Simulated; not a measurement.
**rutile VO2 (1 0 0) on rutile TiO2 (1 0 1) (film strained to the substrate, started from cuts of the bulks and a machine-learned relaxation)**

A periodic stack without vacuum, rutile VO2 (1 0 0) on rutile TiO2 (1 0 1) (film strained to the substrate, started from cuts of the bulks and a machine-learned relaxation): substrate slab Ti12O20, film V8O16, surface cells [[0, 1], [-1, 0]] and [[0, 2], [-1, 0]], film strained by -0.9 and +0.7 %, outermost planes Ti/Ti and O/O as cut, which need not be the usual terminations and can put a slab off its formula.

The start was prepared with a machine-learned potential, and the result is one local minimum, with the in-plane cell held and forces under 0.04 eV/Å; the film can end far from its bulk form.

All values below come from PBE (plane waves to 420 eV, PAW). Spin–orbit coupling is left out; the runs are not spin-polarised; PBE gaps are too small against experiment. Its k-point mesh 5×6×1, Fermi–Dirac width 0.05 eV.

- interface area: 25.6 Å²
- period: 24.49 Å
- gaps between the outermost planes at the two interfaces: 1.71 and 0.26 Å
- Ti–V contacts across the interfaces within 1.22 times the sum of covalent radii: 10, mean 3.40 Å
- O–Ti contacts across the interfaces within 1.22 times the sum of covalent radii: 8, mean 2.04 Å

```xyz
56
Lattice="5.5087 -0.0009 0.0317 -0.0008 4.6358 0.2675 -0.3130 1.0753 24.5864" Properties=species:S:1:pos:R:3 pbc="T T T"
Ti     1.3281    -0.5724    -0.1910
Ti     4.1038     3.2599     0.9746
Ti     2.7200     0.8406     2.9703
Ti     0.1927     3.1589     3.3300
O      0.1307     4.2237     1.5967
O      1.4124     1.9380     2.5303
O      2.8161     4.5950     1.4119
O      4.1419     2.1999     2.4288
Ti     4.4087     0.6905     5.4971
Ti     1.7449     2.9967     5.7584
O      1.6968     4.0921     4.1177
O      2.9109     1.6813     4.9034
O      4.4270     4.5078     4.1217
O      0.1525     2.1539     4.9865
Ti     0.4849     0.5846     8.0040
Ti     3.2823     2.8519     8.2236
O      3.2770     3.9072     6.6329
O      4.4937     1.5448     7.4777
O      0.5050     4.3870     6.6319
O      1.7495     1.9879     7.4791
Ti     2.0423     0.3787    10.5395
Ti     4.8359     2.7998    10.6988
O      4.8263     3.8163     9.1658
O      0.6224     1.4473    10.0066
O      2.0520     4.1923     9.1788
O      3.3821     1.8251    10.0413
Ti     3.7845     0.4920    13.0067
Ti     1.0219     2.4228    13.2079
O      0.8915     3.7615    11.8573
O      2.2470     1.3063    12.4815
O      3.6355     3.9738    11.8114
O      4.9940     1.7306    12.5229
V      1.0909     2.9030    18.6624
V      3.5352     3.0268    18.5110
V      2.2157     5.4150    16.4496
V      5.1599     5.4806    16.5547
O      0.9132     1.7528    14.9881
O      3.7185     0.8571    14.8472
O      0.9292     4.2452    17.0700
O      3.6751     4.3236    17.1693
O      2.3187     4.0169    19.5715
O      5.0599     3.9428    19.4265
O      2.3027     1.9601    17.4985
O      5.0735     1.9991    17.5768
V      1.0258     2.9584    23.0525
V      3.8171     2.7864    23.2009
V      2.4838     5.1760    21.0327
V      4.9767     5.0448    20.7880
O      0.9702     1.6248    20.0210
O      3.7194     1.6917    19.9505
O      0.9079     4.2105    21.7971
O      3.7877     4.0102    21.9074
O      2.3620     3.6148    24.2960
O      5.1949     3.6113    24.3409
O      2.3424     1.5502    22.7838
O      5.2694     1.4991    23.1572
```
